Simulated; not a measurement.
Consider a 16-atom supercell of SiC (space group P6_3mc, No. 186; a = 3.078 Å, c = 10.077 Å) at its relaxed geometry.

Calculations: plane-wave PAW DFT at the r2SCAN level (unnamed code 500 eV), no SOC, earlier PAW set.

Base values:

* **Pressure**: 0.0 GPa
* **Mean distance from the defect site to its three nearest host atoms (of four neighbours)**: 3.56 bohr

One thing is altered: one Si atom is replaced by C, atoms relaxed at fixed cell, starting from a slightly rattled geometry.

Q: What happens to the pressure, largest displacement of a host atom from its site in the perfect cell and mean distance from the defect site to its three nearest host atoms?

A: The pressure goes from zero to -11.6 GPa; the largest displacement of a host atom from its site in the perfect cell comes out as 0.20 Å; the mean distance from the defect site to its three nearest host atoms shrinks by 0.32 bohr, from 3.56 bohr to 3.24 bohr.

In so small a cell the defect repeats every few ångströms: this is an ordered compound, not a dilute defect. The defect cell is spin-polarised and ends with 0.0 μB.
